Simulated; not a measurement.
A computed series for GaP: response to strain

The parent structure is GaP in the zinc blende structure (space group F-43m, No. 216).

```xyz
2
Lattice="0.0000 2.7530 2.7530 2.7530 0.0000 2.7530 2.7530 2.7530 0.0000" Properties=species:S:1:pos:R:3 pbc="T T T"
Ga     0.0000     0.0000     0.0000
P      1.3765     1.3765     1.3765
```

Cartesian axes are those of the cell as printed.

Strains are applied to the cell and any free atomic positions relax.

Level of theory: PBE/PAW, no spin-orbit coupling.

Candidates:
(a) uniaxial strain ε_zz = −1.00 %
(b) uniaxial strain ε_zz = −3.00 %
(c) uniaxial strain ε_zz = +2.00 %
(d) uniaxial strain ε_zz = +1.50 %
(e) uniaxial strain ε_zz = +1.00 %

Before the change:

```
Quantity    Value
--------  -------
Band gap  1.58 eV
```

Order them by band gap, lowest first.

(b) uniaxial strain ε_zz = −3.00 % (1.31 eV), (c) uniaxial strain ε_zz = +2.00 % (1.38 eV), (d) uniaxial strain ε_zz = +1.50 % (1.43 eV), (e) uniaxial strain ε_zz = +1.00 % (1.48 eV), (a) uniaxial strain ε_zz = −1.00 % (1.53 eV)

Whether these cells are dynamically stable was not tested.
